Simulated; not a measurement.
Levels about the gap of amorphous Si22O22C11N11H8 (74 atoms in a cell of 954 Å³, 2.20 g/cm³; zone centre alone, so wide bands show as single levels with stretches between that a denser mesh fills), at the geometry that PBE relaxed, where it gives 1.4 GPa on a denser mesh. Exact exchange is cut at the faces of this small cell, which leaves a finite-size error. The participation number counts the atoms over which a state spreads; weights are charges in smoothed Voronoi cells. The levels come from a single point, so bond lengths are those of that geometry. Method of the levels: HSE06, scalar-relativistic without spin-orbit coupling. Sampling: the zone centre alone; Fermi-Dirac width 0.01 eV; collinear spin, started from moments on atoms (at the end a net moment of 1.0 μB, with unpaired spins of both signs, a broken-symmetry state; no other order was tried). In the spin-polarised cell the level spacing at the Fermi energy can part levels of unlike spin. At PBE the levels at the empty edge of the gap are localised (band-tail or defect states), and the nearest spread-out levels lie 1.1 eV apart at the zone centre.

Preparation: random packing, a CHGNet melt and quench, and a DFT relaxation. O and N atoms were pushed apart under 1.9 Å during the dynamics, to hinder bonds among them. The hot cell started wider than the set density and was brought back towards it in steps. It is the lowest in DFT energy of 2 quenches. It is a model cell: composition and starting density were chosen by hand, and all elements were melted together. No dispersion term was used. Its density started from a set value of 2.20 and ended at 2.20 g/cm³. Cooling (nominally 590 K/ps over its main leg) ran many orders faster than in experiment, which tends to leave more defects and strain. Values belong to this one cell and scatter from quench to quench. The volume was held where the preparation left it, at a PBE pressure of 1.4 GPa. Stress components on the final sampling reach 4.1 GPa.

| E - E(highest filled), eV | filling | spin | participation number | largest on | weight C | weight Si | weight N | weight O |
|---|---|---|---|---|---|---|---|---|
| -0.98 | filled | dn | 12.6 | N, 2 neighbours | 0.33 | 0.17 | 0.37 | 0.10 |
| -0.87 | filled | up | 7.5 | N, 2 neighbours | 0.24 | 0.21 | 0.44 | 0.09 |
| -0.84 | filled | dn | 9.2 | N, 2 neighbours | 0.29 | 0.19 | 0.42 | 0.09 |
| -0.53 | filled | dn | 7.6 | C, 2 neighbours | 0.53 | 0.13 | 0.15 | 0.17 |
| -0.41 | filled | up | 3.6 | C, 2 neighbours | 0.57 | 0.08 | 0.12 | 0.22 |
| -0.28 | filled | dn | 7.1 | C, 3 neighbours | 0.57 | 0.14 | 0.15 | 0.11 |
| 0.00 | filled | up | 6.3 | Si, 3 neighbours | 0.30 | 0.42 | 0.14 | 0.04 |
| 1.39 | empty | dn | 4.3 | C, 3 neighbours | 0.50 | 0.16 | 0.06 | 0.22 |
| 2.20 | empty | up | 4.4 | C, 3 neighbours | 0.50 | 0.22 | 0.14 | 0.08 |
| 2.28 | empty | dn | 6.4 | Si, 3 neighbours | 0.22 | 0.47 | 0.13 | 0.07 |
| 2.56 | empty | up | 4.8 | C, 3 neighbours | 0.38 | 0.18 | 0.28 | 0.13 |
| 2.58 | empty | dn | 4.6 | C, 3 neighbours | 0.39 | 0.18 | 0.28 | 0.13 |
| 2.96 | empty | up | 6.7 | C, 3 neighbours | 0.44 | 0.18 | 0.25 | 0.10 |
| 3.05 | empty | dn | 8.2 | C, 3 neighbours | 0.42 | 0.21 | 0.24 | 0.10 |

Most localised among these is the filled level at -0.41 eV, on a C atom, which has 2 neighbours (N 1.31 Å, O 1.33 Å).
